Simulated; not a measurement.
Unnamed-code run on FeCu4 (R-3m, 5 atoms in the cell): self-consistent single point

Method of the run: LDA (PW92), PAW files made with PBE (plane waves; the unnamed code).

This input was run:

Unnamed-code input:
```yaml
crystal:
  lattice:
    - [1.273190, 0.735076, 10.473373]
    - [-1.273190, 0.735076, 10.473373]
    - [0.000000, -1.470153, 10.473373]
  atoms:
    - { symbol: Fe, position: [0.000000, 0.000000, 0.000000], spin: 4.0 }
    - { symbol: Cu, position: [0.400183, 0.400183, 0.400183] }
    - { symbol: Cu, position: [0.599817, 0.599817, 0.599817] }
    - { symbol: Cu, position: [0.800047, 0.800047, 0.800047] }
    - { symbol: Cu, position: [0.199953, 0.199953, 0.199953] }
kpoints:
  mp_grid: { grid: [9, 9, 9] }
hamiltonian:
  xc: lda
  pseudopotentials: { paw: { folder: ./paw }, kind: paw }
magnetization:
  spin_polarized: true
scf:
  occupations: { method: cold, width: 0.02 Ry }
output:
  forces: true
  eigenvalues: true
  stress: true
```

Output (repeated stretches shortened):

```
WARN basis.ecutwfc = 420 eV, the default
WARN dft: RAYON_NUM_THREADS=1 ignored (pool sized by the plan → 1); use --threads N
basis.fft_grid_basis auto: the FFT boxes are laid along the combinations [[1, 0, -1], [0, 1, -1], [0, 0, 1]] of the cell's own vectors, 2.546, 2.546 and 10.576 …
Pseudopotentials: kind: paw
Pseudopotential: Fe, paw, valence charge 16
Pseudopotential: Cu, paw, valence charge 19
Crystal: 5 atoms, lattice volume = 58.812 Å³
Basis set: ecut = 420 eV, 1169 PW (Γ), FFT grids on a1−a3, a2−a3, a3
Bands: 58, of which v1, the nominal top of the filled ones, is band 46 counted from 1 (45 counted from 0)
Symmetry: 12 space group operations
Space group: R-3m (ITA 166), of the structure as read, at distance tolerance 3.9e-5 Å
Magnetic group: BNS 166.97 (UNI 1327), of the structure as read, at distance tolerance 3.9e-5 Å
k-points: 85 of 729
PAW frozen core: Fe, regenerated for the run's functional, and the local potential with it
PAW frozen core: Cu, regenerated for the run's functional, and the local potential with it
Initial density: superposition of atomic densities (chi_scale 0.1, normalization cell)
Starting moments: Σ|m| = 4 μB on 1 of 5 sites
Initial wavefunctions: pseudopotential atomic-orbital guess
Eigensolver: davidson
Functional: x = slater, c = lda
SCF iter   1: F=—  HF=-30647.859333 eV  |F-HF|=—  |Δ(HF+E_count)|=         —  Δρ=2.03e-1 (↑1.78e-1 ↓2.03e-1)  dr2=6.25e1  dr2_m=3.61e0  M=2.203 μB ∫|m|=2.304 μB  β_m=0.30  ethr=3.10e-3  ⟨swp⟩=5.2  Hψ=30169  notcnv=0  defer=40
Mixer restart at iter 1: flushing history
all-band conjugate gradients solve this SCF's bands
preconditioner: auto → Kerker (q_TF=auto, 2.940 Å⁻¹)
spin=Collinear: Kerker preconditioning applied to the charge; magnetization (m = ρ↑ − ρ↓) channel mixes plain (no charge-response kernel on spin).
SCF iter   2: F=—  HF=-30643.901339 eV  |F-HF|=—  |Δ(HF+E_count)|=    3.96e0  Δρ=6.34e-2 (↑6.34e-2 ↓5.42e-2)  dr2=4.37e0  dr2_m=1.58e0  M=2.199 μB ∫|m|=2.333 μB  β_m=0.33  ethr=3.10e-3  ⟨swp⟩=2.1  Hψ=20638  notcnv=0  defer=635
   [... lines left out ...]
SCF iter  19: F=—  HF=-30642.282574 eV  |F-HF|=—  |Δ(HF+E_count)|=   4.46e-8  S|Δr|=    0.00e0  Δρ=2.28e-5 (↑1.72e-5 ↓2.28e-5)  dr2=7.53e-7  dr2_m=1.31e-8  M=2.337 μB ∫|m|=2.529 μB  β_m=0.48  ethr=1.31e-9  ⟨swp⟩=2.0  Hψ=15235  notcnv=0  defer=674
SCF iter  20: F=—  HF=-30642.282574 eV  |F-HF|=—  |Δ(HF+E_count)|=   1.70e-7  S|Δr|=    0.00e0  Δρ=1.26e-5 (↑6.03e-6 ↓1.26e-5)  dr2=2.88e-7  dr2_m=1.62e-8  M=2.337 μB ∫|m|=2.529 μB  β_m=0.68  ethr=8.18e-10  ⟨swp⟩=2.0  Hψ=13082  notcnv=0  defer=674
SCF iter  21: F=—  HF=-30642.282574 eV  |F-HF|=—  |Δ(HF+E_count)|=   3.23e-8  S|Δr|=    0.00e0  Δρ=1.17e-5 (↑6.17e-6 ↓1.17e-5)  dr2=3.72e-7  dr2_m=6.93e-9  M=2.337 μB ∫|m|=2.529 μB  β_m=0.84  ethr=3.13e-10  ⟨swp⟩=1.0  Hψ=9162  notcnv=0  defer=674
SCF iter  22: F=-30642.282574 eV  HF=-30642.282574 eV  |F-HF|=3.97e-10  |Δ(HF+E_count)|=   1.09e-8  S|Δr|=    0.00e0  Δρ=2.84e-6 (↑1.70e-6 ↓2.84e-6)  dr2=5.65e-9  dr2_m=3.86e-10  M=2.337 μB ∫|m|=2.529 μB  ethr=1.09e-10  ⟨swp⟩=8.4  Hψ=40687  notcnv=0
SCF 1 converged in 22 iterations: F = -30642.282574 eV  dr2 = 5.65e-9
Stability not checked (fill_not_monotonic)
SCF converged after 22 iterations
Magnetization: 2.3369 μB (47.1685 up, 44.8315 down)
Absolute magnetization: 2.5362 μB (∫|ρ↑−ρ↓|, with the PAW one-centre terms)
Spin contamination: 0.1320 ħ² per cell (⟨S²⟩ above its minimum at these occupations)
Per-site moments (μB) at R_I (Å): [(2.29318852037296, 1.0503815671696082), (0.034671400650071627, 1.0503815671696082), (0.03467140065007161, 1.0503815671696082), (-0.002091069262137016, 1.0503815671696082), (-0.0020910692621372066, 1.0503815671696082)]
Free energy (F): -30642.282574 eV
Harris-Foulkes:  -30642.282574 eV  (|F-HF|=3.97e-10)
Internal energy: -30642.288347 eV  (E = F + TS)
E sigma→0 (E₀):  -30642.284498 eV
Entropy (-TS):   0.005773 eV (1.155 meV/atom)
Fermi energy:    16.302702 eV
--- Per-component energies (eV) ---
  E_band       = -1706.722216
  E_kinetic    = 1380.897416
  E_local      = -20372.624180  (includes V_loc(G=0)·N_el)
  E_nonlocal   = 3864.368784
  E_hartree    = 8605.335689
  E_xc         = -385.294213
  E_vxc        = -498.840403  (∫ρ·V_xc dr)
  E_paw        = -8301.327520  (= ΣΔE_a)
  E_vpaw       = -3291.200825  (= ΣTr[D̂ρ^β])
  E_aug_tail   = 0.002544  (compensation charges beyond the density's cutoff)
  E_ewald      = -15435.847047
  E_core_change = 2.200180  (= ΣΔE_core)
  E_smearing   = 0.005773  (= −TS)
  E_closure    = -0.000000  (closes the sum)
  Σ components = -30642.282574   (vs F -30642.282574, Δ=0.00e0)
--- Forces (eV/Å), atoms counted from 1 ---
  atom   1  Fe     0.00000000     0.00000000    -0.00000000
  atom   2  Cu     0.00000000     0.00000000    -0.02378295
  atom   3  Cu     0.00000000    -0.00000000     0.02378295
  atom   4  Cu     0.00000000     0.00000000    -0.00639722
  atom   5  Cu     0.00000000    -0.00000000     0.00639722
  max |Σ_I F_I| component: 4.34e-18 eV/Å
--- Stress (GPa, compression-positive) ---
      -14.405348       0.000000       0.000000
        0.000000     -14.405348      -0.000000
        0.000000      -0.000000     -11.440232
  P = ⅓ Tr σ = -13.4170 GPa (-134.170 kbar)
  The stress holds the Pulay correction. Without it, at fixed plane waves, as pw.x and ABINIT print it: P = -13.5103 GPa
--- Band table (eV; the first three rows and the last of 170) ---
  k-point 0 ↑: bands = ["-95.5664", "-95.5663", "-95.4626", "-95.4552", "-71.0348", "-53.4062", "-53.4041", "-53.3178", "-53.3178", "-53.3177", "-53.3177", "-53.2917", "-53.2389", "-53.2306", "-53.2306", "-53.2225", "-53.2225", "-37.6390", [...]
  k-point 1 ↑: bands = ["-95.5652", "-95.5651", "-95.4611", "-95.4542", "-71.0295", "-53.4043", "-53.4026", "-53.3286", "-53.3282", "-53.3204", "-53.3203", "-53.2897", "-53.2444", "-53.2355", "-53.2335", "-53.2321", "-53.2247", "-37.6344", [...]
  k-point 2 ↑: bands = ["-95.5620", "-95.5620", "-95.4575", "-95.4517", "-71.0162", "-53.3997", "-53.3989", "-53.3550", "-53.3544", "-53.3269", "-53.3269", "-53.2871", "-53.2681", "-53.2546", "-53.2407", "-53.2384", "-53.2304", "-37.6227", [...]
  k-point 84 ↓: bands = ["-95.5000", "-95.5000", "-95.4587", "-95.4518", "-68.4808", "-53.3399", "-53.3328", "-53.2819", "-53.2717", "-53.2686", "-53.2637", "-53.2635", "-53.2405", "-53.2315", "-53.2310", "-53.2300", "-53.2228", "-35.0131", [...]
```

The run converged in 22 iterations.

The starting cell comes from a database of computed structures (which also holds hypothetical and non-ambient phases and stackings), without a prior relaxation at this level. Its lattice was rescaled by a random factor within 2.5 % of one. With one magnetic atom in the cell only a parallel order is possible. With a pressure of about -13 GPa the cell is away from its equilibrium volume at this level. The unnamed code's pressure includes its estimate of the finite-basis (Pulay) stress.

Cost on one core of a shared machine: roughly 60 s.
